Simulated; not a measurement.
**LaAlO₃ (Pm-3m) under uniaxial stress along [110]**

Cell and atoms are relaxed with PBEsol to each stress (compression positive); bands and masses by PBEsol with spin-orbit coupling, rigid bands (plane waves, PAW). Strains are changes of length against the unloaded cell.

```
CELL_PARAMETERS angstrom
      3.77163     0.00000     0.00000
      0.00000     3.77163     0.00000
      0.00000     0.00000     3.77163
ATOMIC_POSITIONS crystal
  La 0.50000 0.50000 0.50000
  Al 0.00000 0.00000 0.00000
  O  0.00000 0.50000 0.00000
  O  0.50000 0.00000 0.00000
  O  0.00000 0.00000 0.50000
```

```tsv
stress (GPa)	strain [110] (%)	strain [1−10] (%)	strain [00−1] (%)	gap (eV)	mean mₑ*
-2.00	0.57	-0.06	-0.19	3.381	0.57
-1.00	0.28	-0.03	-0.09	3.413	0.57
0	0	0	0	3.439	0.57
1.00	-0.28	0.03	0.09	3.417	0.56
2.00	-0.56	0.06	0.18	3.394	0.56
```

[110] is the direction of the load. Masses are conductivity masses at 300 K in electron masses, harmonic means over x, y and z.

From the two loads next to zero, find the Young modulus and the ratio of transverse to axial strain, taking [1−10].

Between -1.00 and 1.00 GPa the strain along [110] changes by -0.56 % and that along [1−10] by 0.06 %. The modulus is 2.00/0.0056 = 360 GPa and the ratio of the strains 0.11 (PBEsol, atoms relaxed).

How fast does the gap move on either side of zero load?

Under tension, (3.381 − 3.439) eV over -2.00 GPa = 29 meV/GPa, or about -10 eV per unit strain; under compression, (3.394 − 3.439) eV over 2.00 GPa = -22 meV/GPa, or about 8.0 eV per unit strain. The two slopes part by 51 meV/GPa; gaps are resolved to about 0.01 eV, which allows 10 meV/GPa, so they differ, even in sign: the gap has a turning point near zero load.

Masses are those of dilute carriers in rigid bands with one relaxation time, without polarons. Third decimals of gaps are kept for the arithmetic. Every relaxation keeps the starting phase (space group Cmmm under this load), so a transition, a distortion that breaks the symmetry or fracture can't show.

LaAlO3 (Pm-3m): a high-temperature phase held by its symmetry.
